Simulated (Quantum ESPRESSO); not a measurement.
A self-consistent single point of YZrF₇ (P2_1, 18 atoms in the cell) with Quantum ESPRESSO.

Level of theory: PBEsol, PseudoDojo fully relativistic norm-conserving (PBESOL) pseudopotentials (plane waves; Quantum ESPRESSO). Spin–orbit coupling is off: without `noncolin` and `lspinorb` the code averages these potentials to scalar-relativistic ones.

```
YZrF7
1.0
    5.95210     0.00000     0.00000
    0.00000     5.62691     0.00000
   -1.76599     0.00000     7.89768
Y Zr F
2 2 14
Direct
  0.34518   0.80172   0.31384
  0.65482   0.30172   0.68616
  0.18785   0.79224   0.77456
  0.81215   0.29224   0.22544
  0.54198   0.60672   0.52314
  0.45802   0.10672   0.47686
  0.07271   0.06911   0.23023
  0.92729   0.56911   0.76977
  0.04881   0.54833   0.24089
  0.95119   0.04833   0.75911
  0.54406   0.50819   0.21127
  0.45594   0.00819   0.78873
  0.24385   0.80203   0.02468
  0.75615   0.30203   0.97532
  0.13412   0.79645   0.52327
  0.86588   0.29645   0.47673
  0.62015   0.99885   0.21663
  0.37985   0.49885   0.78337
```

Reference input (self-consistent single point, DFT, PBEsol, plane waves, SSSP 1.1.2 efficiency (PBE) pseudopotentials): ecutwfc = 40 Ry; ecutrho = 320 Ry; occupations = smearing; smearing = fd; degauss = 0.000734986 Ry; input_dft = pbesol; potentials = {Y: Y_pbe_v1.uspp.F.UPF, Zr: Zr_pbe_v1.uspp.F.UPF, F: f_pbe_v1.4.uspp.F.UPF}; K_POINTS = automatic 3 3 2 0 0 0; conv_thr = 1e-11 Ry; mixing_beta = 0.3. This run's input differs from it in these lines:

```diff
@@ -16,4 +16,3 @@
  ntyp = 3,
- ecutwfc = 40,
- ecutrho = 320,
+ ecutwfc = 85,
  occupations = 'smearing',
@@ -21,3 +20,2 @@
  degauss = 0.000734986,
- input_dft = 'pbesol',
 /
@@ -28,5 +26,5 @@
 ATOMIC_SPECIES
-Y     88.9058  Y_pbe_v1.uspp.F.UPF
-Zr    91.2240  Zr_pbe_v1.uspp.F.UPF
-F     18.9984  f_pbe_v1.4.uspp.F.UPF
+Y     88.9058  Y.upf
+Zr    91.2240  Zr.upf
+F     18.9984  F.upf
 ATOMIC_POSITIONS angstrom
```

The program printed (abridged):

```
     Self-consistent Calculation

     iteration #  1     ecut=    85.00 Ry     beta= 0.30

     total energy              =   -1055.51171020 Ry
     estimated scf accuracy    <       2.64383592 Ry

     iteration #  2     ecut=    85.00 Ry     beta= 0.30

     total energy              =   -1055.89291276 Ry
     estimated scf accuracy    <       0.17433918 Ry

     iteration #  3     ecut=    85.00 Ry     beta= 0.30

     total energy              =   -1055.92353172 Ry
     estimated scf accuracy    <       0.04943386 Ry

   [... 9 blocks of this kind left out ...]

     iteration # 13     ecut=    85.00 Ry     beta= 0.30

     total energy              =   -1055.93139206 Ry
     estimated scf accuracy    <          3.5E-11 Ry

     iteration # 14     ecut=    85.00 Ry     beta= 0.30
     End of self-consistent calculation

     the Fermi energy is     5.0894 ev

!    total energy              =   -1055.93139206 Ry
     estimated scf accuracy    <          5.3E-12 Ry
     smearing contrib. (-TS)   =       0.00000000 Ry
     internal energy E=F+TS    =   -1055.93139206 Ry

     convergence has been achieved in  14 iterations

     Forces acting on atoms (cartesian axes, Ry/au):

     atom    1 type  1   force =     0.00131822   -0.00115393    0.00059489
     atom    2 type  1   force =    -0.00131822   -0.00115393   -0.00059489
     atom    3 type  2   force =     0.00247978    0.00124505   -0.00181963
     atom    4 type  2   force =    -0.00247978    0.00124505    0.00181963
     atom    5 type  3   force =     0.00162376    0.00078707    0.00175731
   [... lines left out ...]

     Total force =     0.031455     Total SCF correction =     0.000005

          total   stress  (Ry/bohr**3)                   (kbar)     P=       36.63
   0.00024684   0.00000000   0.00000185           36.31        0.00        0.27
   0.00000000   0.00024621   0.00000000            0.00       36.22        0.00
   0.00000185   0.00000000   0.00025403            0.27        0.00       37.37

   JOB DONE.
```

The run converged in 14 iterations. Against the reference run the pressure moves little (3.58 to 3.66 GPa), the largest force goes from 0.290 to 0.255 eV/Å and the gap on the mesh goes from 6.443 to 6.461 eV. The full log also holds: “c_bands:  1 eigenvalues not converged”.

The starting cell comes from a database of computed structures (which also holds hypothetical and non-ambient phases and stackings), without a prior relaxation at this level. Its lattice was rescaled by a random factor within 2.5 % of one. With a pressure of about 4 GPa the cell is away from its equilibrium volume at this level.

Cost on one core of a shared machine: roughly 9 min.
